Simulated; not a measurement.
# Response to strain and stress in SnS2

Base system: SnS₂ in the CdI2 type structure (space group P-3m1, No. 164; layered, stacked along the Cartesian z axis).

```xyz
3
Lattice="3.6694 0.0000 0.0000 -1.8347 3.1778 0.0000 0.0000 0.0000 5.8062" Properties=species:S:1:pos:R:3 pbc="T T T"
Sn     0.0000     0.0000     0.0000
S      0.0000     2.1185     1.4783
S      1.8347     1.0593     4.3279
```

Cartesian axes are those of the cell as printed.

Strains are applied to the cell and any free atomic positions relax; under biaxial strain the out-of-plane vector relaxes too; under stress the whole cell relaxes.

The values are results of PBE-D3(BJ), spin-orbit coupling left out, not measurements.

Candidates:
(a) uniaxial stress, 0.5 GPa compression along x
(b) biaxial strain +1.78 %, plane normal [001], relaxed out of plane
(c) biaxial strain −2.63 %, plane normal [001], relaxed out of plane

Base values:

The smallest direct gap comes out as 1.70 eV.

Order them by smallest direct gap, lowest first.

(b) biaxial strain +1.78 %, plane normal [001], relaxed out of plane (1.24 eV), (a) uniaxial stress, 0.5 GPa compression along x (1.74 eV), (c) biaxial strain −2.63 %, plane normal [001], relaxed out of plane (1.90 eV)

Beyond what the load breaks, stability against distortions was not tested.
